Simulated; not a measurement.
Step by step: reaction energy

Subject: the reaction energy. Reaction: 3 ZnO (wurtzite) + 2 C3H9Al (gas) → Al2O3 (corundum) + 3 C2H6Zn (gas). A negative value means that the right-hand side lies lower.

Al2O3 (corundum, R-3c), 10 atoms in the cell. Conventional cell: a = b = 4.8086 Å, c = 13.1249 Å, α = β = 90.00°, γ = 120.00°.

ZnO (wurtzite, P6₃mc), 4 atoms in the cell. Conventional cell: a = 3.279 Å, b = 3.279 Å, c = 5.294 Å, α = 90.00°, β = 90.00°, γ = 120.00°.

The program with PAW potentials; structures come from PBE relaxations, nuclei static, no net charge. The program runs with its default PAW set. A dispersion term (D3(BJ), or D4 for r2SCAN) was computed beside these levels and is taken off wherever the name lacks it.

Total energies of the cells in eV, at zero smearing width. They compare only within one column; the weights balance every element.

```json
[
 {"cell": "Al2O3 (corundum)", "atoms": "10", "weight": "+1", "PBE": "-5569.60904"},
 {"cell": "ZnO (wurtzite)", "atoms": "4", "weight": "−3", "PBE": "-7773.69319"},
 {"cell": "C2H6Zn (gas)", "atoms": "9", "weight": "+6", "PBE": "-3916.64891"},
 {"cell": "C3H9Al (gas)", "atoms": "13", "weight": "−4", "PBE": "-1434.83785"}
]
```

PBE: (-5569.60904) − 3 × (-7773.69319) + 6 × (-3916.64891) − 4 × (-1434.83785) = -9.071 eV; dividing by 2 gives -4.54 eV.

What follows from the PBE value: Per mole of the reaction as written, -4.536 eV × 96.485 = -437.7 kJ.
